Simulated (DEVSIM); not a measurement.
**Schottky contact on n-type In0.49Ga0.51P**

Structure: Schottky contact on n-type In0.49Ga0.51P, at 350 K.

```csv
layer (left to right),material,thickness (μm),Nd (cm⁻³),τn (s),τp (s)
1,In0.49Ga0.51P,0.320,5.4e15,4.8e-8,4.8e-8
```

Left contact: Schottky, work function 5.42 eV, emission velocity 7.6e6 cm/s. Right contact: ohmic. Voltage is applied to the left contact. Recombination: SRH at mid-gap. Mobility is μmin + (μ − μmin)/(1 + (N/Nref)^α).

The device is made up for the run: typed textbook-type constants, with dimensions and the other settings drawn at random. Values at 300 K; Nc and Nv go as T^1.5, mobilities as T to minus their exponent, the gap by Varshni's rule with the affinity fixed.

| parameter | In0.49Ga0.51P |
|---|---|
| gap (eV) | 1.89 |
| affinity (eV) | 4 |
| permittivity | 11.8 |
| Nc (cm⁻³) | 9e17 |
| Nv (cm⁻³) | 1.3e19 |
| μn (cm²/Vs) | 1500 |
| μp (cm²/Vs) | 80 |
| μn,min | 400 |
| μp,min | 15 |
| Nref,n | 2e16 |
| Nref,p | 1.5e17 |
| αn | 0.7 |
| αp | 0.8 |
| T exponent of μn | 1.66 |
| T exponent of μp | 2 |
| Varshni α (eV/K) | 0.0005 |
| Varshni β (K) | 250 |

DEVSIM, 1D drift-diffusion, Boltzmann statistics, complete ionisation; no tunnelling, impact ionisation, image-force lowering or self-heating. Metal contacts follow the ideal Schottky-Mott rule: no Fermi-level pinning, no interface dipoles.

```json
{
  "potential_step_across_the_device_at_zero_bias": "1.259 V",
  "largest_field_in_the_device_at_zero_bias": "53000 V/cm",
  "Dark forward voltage at 1 A/cm²": "1.005 V",
  "Dark forward voltage at 100 A/cm²": "1.155 V"
}
```

Dark forward current:

```json
[
 {"V (V)": "0.05", "J (A/cm²)": "8.4e-13"},
 {"V (V)": "0.10", "J (A/cm²)": "2.7e-12"},
 {"V (V)": "0.15", "J (A/cm²)": "7.4e-12"},
 {"V (V)": "0.20", "J (A/cm²)": "2.0e-11"},
 {"V (V)": "0.25", "J (A/cm²)": "5.7e-11"},
 {"V (V)": "0.30", "J (A/cm²)": "1.8e-10"},
 {"V (V)": "0.35", "J (A/cm²)": "6.8e-10"},
 {"V (V)": "0.40", "J (A/cm²)": "2.9e-9"},
 {"V (V)": "0.45", "J (A/cm²)": "1.4e-8"},
 {"V (V)": "0.50", "J (A/cm²)": "6.7e-8"},
 {"V (V)": "0.55", "J (A/cm²)": "3.4e-7"},
 {"V (V)": "0.60", "J (A/cm²)": "1.7e-6"},
 {"V (V)": "0.65", "J (A/cm²)": "9.0e-6"},
 {"V (V)": "0.70", "J (A/cm²)": "4.7e-5"},
 {"V (V)": "0.75", "J (A/cm²)": "0.00024"},
 {"V (V)": "0.80", "J (A/cm²)": "0.0012"},
 {"V (V)": "0.85", "J (A/cm²)": "0.0064"},
 {"V (V)": "0.90", "J (A/cm²)": "0.033"},
 {"V (V)": "0.95", "J (A/cm²)": "0.17"},
 {"V (V)": "1.00", "J (A/cm²)": "0.85"},
 {"V (V)": "1.05", "J (A/cm²)": "4.3"},
 {"V (V)": "1.10", "J (A/cm²)": "20"},
 {"V (V)": "1.15", "J (A/cm²)": "89"},
 {"V (V)": "1.20", "J (A/cm²)": "320"},
 {"V (V)": "1.25", "J (A/cm²)": "830"},
 {"V (V)": "1.30", "J (A/cm²)": "1600"},
 {"V (V)": "1.35", "J (A/cm²)": "2600"}
]
```

Dark reverse current:

| V (V) | J (A/cm²) |
|---|---|
| -0.10 | -7.5e-13 |
| -0.25 | -1.4e-12 |
| -0.50 | -2.3e-12 |
| -0.75 | -3.0e-12 |
| -1.00 | -3.6e-12 |
| -1.50 | -4.4e-12 |
| -2.00 | -4.9e-12 |
| -2.50 | -5.3e-12 |
| -3.25 | -5.8e-12 |
| -4.00 | -6.1e-12 |
| -5.00 | -6.4e-12 |
